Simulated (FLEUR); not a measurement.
## One base run on SmH2 (Fm-3m, 3 atoms in the cell) and variants with one or a few settings moved

```yaml
crystal:
  lattice:
    - [0.00000, 2.62671, 2.62671]
    - [2.62671, 0.00000, 2.62671]
    - [2.62671, 2.62671, 0.00000]
  atoms:
    - { symbol: Sm, position: [0.00000, 0.00000, 0.00000], spin: 5.0 }
    - { symbol: H, position: [0.25000, 0.25000, 0.25000] }
    - { symbol: H, position: [0.75000, 0.75000, 0.75000] }
```
(The spins are starting values, not results.)

Base run A: LDA (Perdew-Zunger), all-electron FLAPW (FLEUR), scalar-relativistic valence run with FLEUR, self-consistent single point.

Its settings: Kmax = 4.5 1/bohr; GmaxXC = 22.5 1/bohr; xcFunctional = pz; jspins = 2; l_soc = F; mode = gauss; fermiSmearingEnergy = 0.00367493 Htr; mesh (inpgen div1-3) = 4 4 4; inpgen gamma flag = true; Gmax = 22.5 1/bohr; numbands = 0; maxIterBroyd = 15; imix = Anderson; alpha = 0.05; precondParam = 0; minDistance = 1e-05 me/bohr^3; ctail = T; kcrel = 0; coretail_lmax = 0; theta = 0.

The starting cell comes from a database of published, mostly measured structures (it also holds non-ambient and calculated ones), without a prior relaxation at this level. Its lattice was rescaled by a random factor within 2.5 % of one. With one magnetic atom in the cell only a parallel order is possible. With U or open f shells several self-consistent states can exist. The f electrons are in the valence without U or exact exchange, which can misplace them near the Fermi level. Spin-orbit terms, which matter for f shells, are left out. Values depend on the basis (sphere radii, cutoffs, local orbitals), which need not be converged.

ΔE is the total energy (no entropy term) per atom less that of run A. A dash stands where there is no value to compare (another energy zero or no entropy term, no result, no spin, no clean gap, or a mesh too coarse for one). Total energies depend on the potentials, the functional and any Hubbard or dispersion term, so they are compared only between runs that share all of them.

In an all-electron method the total energy should not depend on the sphere radii; what changes here is the error of basis and core treatment.

Runs:
- B: fermiSmearingEnergy: 0.00367493 Htr → 0.00036749 Htr
- C: inpgen_options: -profile moderate → -profile moderate -nosym
- D: lattice scaled by 1.03; Kmax: 4.5 1/bohr → 3.49 1/bohr; Gmax: 22.5 1/bohr → 17.5 1/bohr; GmaxXC: 22.5 1/bohr → 17.5 1/bohr
- E: l_soc: F → T; l_f: T → F [LDA (Perdew-Zunger), scalar-relativistic valence with spin-orbit coupling in second variation]
- F: alpha: 0.05 → 0.02
- G: mtSphere_radius: {Sm: 2.65, H: 1.33} bohr → {Sm: 2.12, H: 1.06} bohr
- H: lmax: {Sm: 10, H: 5} → {Sm: 12, H: 12}
- I: xcFunctional: pz → vwn [LDA (Vosko-Wilk-Nusair), scalar-relativistic valence]

| run | ΔE (meV/atom) | size of the net spin moment (μB/atom) | k-points | basis size |
|---|---|---|---|---|
| A | 0.00 | 1.97 | 8 | 388 |
| B | -6.9 | 1.97 | 8 | 388 |
| C | 0.00 | 1.97 | 64 | 388 |
| D | 2.5 | 1.97 | 8 | 202 |
| E | – | 1.95 | 14 | 388 |
| F | 0.00 | 1.97 | 8 | 388 |
| G | 29.6 | 1.97 | 8 | 388 |
| H | 0.00 | 1.97 | 8 | 388 |
| I | – | 1.97 | 8 | 388 |

Run D against A: The total energy goes up by 2.5 meV/atom and the size of the net moment stays at 1.97 μB/atom. The energy change mixes the stretch of the lattice with the error of the much smaller basis, so it isn't the cost of the stretch alone.

Run E against A: The size of the net spin moment hardly changes (1.97 to 1.95 μB/atom). The orbital moment, which spin-orbit coupling brings in and which is large in Sm, isn't counted here.

Run G against A: The total energy goes up by 29.6 meV/atom and the size of the net moment stays at 1.97 μB/atom.
